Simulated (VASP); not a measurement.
## BAs: energy against strain

BAs (zinc blende, F-43m, 13.707 Å³/atom and stress up to 0.01 GPa in the relaxed cell, cube axes along x, y and z) under an equal strain ε along x and y, with z held. r2SCAN in VASP (plane waves, PAW), 600 eV, 12×12×12 Γ-centred mesh, Gaussian smearing 0.05 eV; ions are relaxed, or left where forces stay under 0.02 eV/Å, within the symmetry of each cell.

Here s stands for strain and y for E less E0.

| strain (%) | E less E0 (meV/atom) |
|---|---|
| -3.00 | ? |
| -1.50 | 7.27 |
| -1.00 | 3.22 |
| -0.50 | 0.82 |
| 0.00 | 0.00 |
| 0.50 | 0.72 |
| 1.00 | 2.92 |
| 1.50 | 6.55 |

Using a parabola, estimate the missing y at s = -3.00 from the other rows, showing the fit.

Least squares gives y = 0.001 - 0.2043·s + 3.0705·s². Residuals (row less fit): 0.054, -0.056, -0.051, -0.001, 0.054, 0.053, -0.053; standard error 0.065 (degrees of freedom: 4). Twice the quadratic coefficient over the volume, 2 × 3.0705 meV × 10⁴ × 0.1602 / 13.707 Å³, is the elastic constants 2(C11 + C12) = 718 ± 7 GPa (± standard error of the fit, which holds the terms cut off). At the withheld row, y = 0.001 - 0.2043 × (-3.0) + 3.0705 × (-3.0)² = 28.248 meV/atom. The calculation gives 29.84 meV/atom, 1.592 meV/atom above the prediction (5.3 % of the range of y in the table). The row lies outside the fitted rows, so this is an extrapolation. From the scatter of the fitted rows alone, a prediction at this place has a standard error of 0.250 meV/atom, so the miss is 6.4 times that.

A polynomial of degree 3 through the 12 other runs of the series gives 29.81 there, so most of the miss is curvature that the fit leaves out. Rows are the converged runs of the series near zero and its far end; series whose fitted rows scatter by over a few per cent of the range, as at a crossing or softening among them, aren't shown in this form, nor equations of state whose B0' disagrees with the runs' pressures. Most that stay on the fit to the last digits aren't either.
